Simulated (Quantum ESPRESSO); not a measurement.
# Input and output of a self-consistent single point for IrOs (P-6m2, 2 atoms in the cell) (Quantum ESPRESSO)

Method: PBEsol, GBRV 1.5 ultrasoft (PBESOL) pseudopotentials (plane waves; Quantum ESPRESSO 7.5).

The input file:

```fortran
&control
  calculation = 'scf',
  prefix = 'pwscf',
  outdir = './out',
  pseudo_dir = './',
  tprnfor = .true.,
  tstress = .true.,
/
&system
  ibrav = 0,
  nat = 2,
  ntyp = 2,
  ecutwfc = 40,
  ecutrho = 320,
  occupations = 'smearing',
  smearing = 'fd',
  degauss = 0.0073499,
/
&electrons
  conv_thr = 1.0d-10,
  mixing_beta = 0.7,
/
ATOMIC_SPECIES
Os   190.2300  os_pbesol_v1.2.uspp.F.UPF
Ir   192.2170  ir_pbesol_v1.2.uspp.F.UPF
ATOMIC_POSITIONS bohr
Os    0.000000000    3.063727050    0.000000000
Ir    2.653265456    1.531863525    4.217264943
K_POINTS automatic
13 13 8  0 0 0
CELL_PARAMETERS angstrom
   2.808095227     0.000000000     0.000000000
  -1.404047614     2.431881803     0.000000000
   0.000000000     0.000000000     4.463361000
```

Output, abridged:

```
     Message from routine setup:
     using ibrav=0 with symmetry is DISCOURAGED, use correct ibrav instead
     G-vector sticks info
     --------------------
     sticks:   dense  smooth     PW     G-vecs:    dense   smooth      PW
     Sum         625     313     97                19921     6993    1255

     bravais-lattice index     =            0
     lattice parameter (alat)  =       5.3065  a.u.
     unit-cell volume          =     205.6899 (a.u.)^3
     number of atoms/cell      =            2
     number of atomic types    =            2
     number of electrons       =        31.00
     number of Kohn-Sham states=           20
     kinetic-energy cutoff     =      40.0000  Ry
     charge density cutoff     =     320.0000  Ry
     scf convergence threshold =      1.0E-10
     mixing beta               =       0.7000
     number of iterations used =            8  plain     mixing
     Exchange-correlation= SLA  PW   PSX  PSC
                           (   1   4  10   8   0   0   0)

     crystal axes: (cart. coord. in units of alat)
               a(1) = (   1.000000   0.000000   0.000000 )
               a(2) = (  -0.500000   0.866025   0.000000 )
               a(3) = (   0.000000   0.000000   1.589462 )

     reciprocal axes: (cart. coord. in units 2 pi/alat)
               b(1) = (  1.000000  0.577350 -0.000000 )
               b(2) = (  0.000000  1.154701  0.000000 )
               b(3) = (  0.000000 -0.000000  0.629144 )

     ./os_pbesol_v1.2.uspp.F.UPF
     Pseudo is Ultrasoft + core correction, Zval = 16.0
     Using radial grid of  983 points,  8 beta functions with:
     Q(r) pseudized with  8 coefficients,  rinner =    1.150   1.150   1.150
                                                       1.150   1.150   1.150
                                                       1.150

     ./ir_pbesol_v1.2.uspp.F.UPF
     Pseudo is Ultrasoft + core correction, Zval = 15.0
     Using radial grid of  983 points,  7 beta functions with:
     Q(r) pseudized with  8 coefficients,  rinner =    1.400   1.400   1.400
                                                       1.400   1.400

     atomic species   valence    mass     pseudopotential
     Os               16.00   190.23000     Os( 1.00)
     Ir               15.00   192.21700     Ir( 1.00)

     12 Sym. Ops. (no inversion) found

   Cartesian axes

     site n.     atom                  positions (alat units)
         1        Os     tau(   1) = (   0.0000000   0.5773503   0.0000000  )
         2        Ir     tau(   2) = (   0.5000000   0.2886751   0.7947311  )

     number of k points=   105  Fermi-Dirac smearing, width (Ry)=  0.0073

     Number of k-points >= 100: set verbosity='high' to print them.

     Dense  grid:    19921 G-vectors     FFT dimensions: (  32,  32,  50)

     Smooth grid:     6993 G-vectors     FFT dimensions: (  24,  24,  36)

     Initial potential from superposition of free atoms

     starting charge      29.9999, renormalised to      31.0000

     negative rho (up, down):  5.032E-01 0.000E+00

     Self-consistent Calculation

     iteration #  1     ecut=    40.00 Ry     beta= 0.70
     Davidson diagonalization with overlap
     ethr =  1.00E-02,  avg # of iterations =  2.3

     negative rho (up, down):  3.924E-01 0.000E+00

     total energy              =    -378.00734670 Ry
     estimated scf accuracy    <       3.45375243 Ry

     iteration #  2     ecut=    40.00 Ry     beta= 0.70
     Davidson diagonalization with overlap
     ethr =  1.00E-02,  avg # of iterations =  3.3

     negative rho (up, down):  4.257E-01 0.000E+00

     total energy              =    -377.67917664 Ry
     estimated scf accuracy    <      25.11542169 Ry

     iteration #  3     ecut=    40.00 Ry     beta= 0.70
     Davidson diagonalization with overlap
     ethr =  1.00E-02,  avg # of iterations =  3.1

     negative rho (up, down):  4.455E-01 0.000E+00

     total energy              =    -380.15768754 Ry
     estimated scf accuracy    <       0.27767430 Ry

   [... 8 blocks of this kind left out ...]

     iteration # 12     ecut=    40.00 Ry     beta= 0.70
     Davidson diagonalization with overlap
     ethr =  1.29E-11,  avg # of iterations =  1.7

     negative rho (up, down):  4.441E-01 0.000E+00

     total energy              =    -380.21153910 Ry
     estimated scf accuracy    <          6.0E-10 Ry

     iteration # 13     ecut=    40.00 Ry     beta= 0.70
     Davidson diagonalization with overlap
     ethr =  1.94E-12,  avg # of iterations =  1.3

     negative rho (up, down):  4.441E-01 0.000E+00

     End of self-consistent calculation

     Number of k-points >= 100: set verbosity='high' to print the bands.

     the Fermi energy is    23.2367 ev

!    total energy              =    -380.21153910 Ry
     estimated scf accuracy    <          9.3E-12 Ry
     smearing contrib. (-TS)   =      -0.00470899 Ry
     internal energy E=F+TS    =    -380.20683011 Ry

     The total energy is F=E-TS. E is the sum of the following terms:
     one-electron contribution =     -39.56667621 Ry
     hartree contribution      =      42.89568029 Ry
     xc contribution           =     -87.24312073 Ry
     ewald contribution        =    -296.29271347 Ry

     convergence has been achieved in  13 iterations

     negative rho (up, down):  4.441E-01 0.000E+00

     Forces acting on atoms (cartesian axes, Ry/au):

     atom    1 type  1   force =     0.00000000    0.00000000    0.00000000
     atom    2 type  2   force =     0.00000000    0.00000000    0.00000000

     Total force =     0.000000     Total SCF correction =     0.000000

     negative rho (up, down):  4.441E-01 0.000E+00
          total   stress  (Ry/bohr**3)                   (kbar)     P=     -289.78
  -0.00195844  -0.00000000   0.00000000         -288.10       -0.00        0.00
  -0.00000000  -0.00195844   0.00000000           -0.00     -288.10        0.00
  -0.00000000  -0.00000000  -0.00199283           -0.00       -0.00     -293.15

   JOB DONE.
```

The run converged in 13 iterations.

The starting cell comes from a database of computed structures (which also holds hypothetical and non-ambient phases and stackings), without a prior relaxation at this level. Its lattice was rescaled by a random factor within 2.5 % of one. Spin polarisation is off. With a pressure of about -29 GPa the cell is away from its equilibrium volume at this level.

Cost on one core of a shared machine: roughly 60 s.
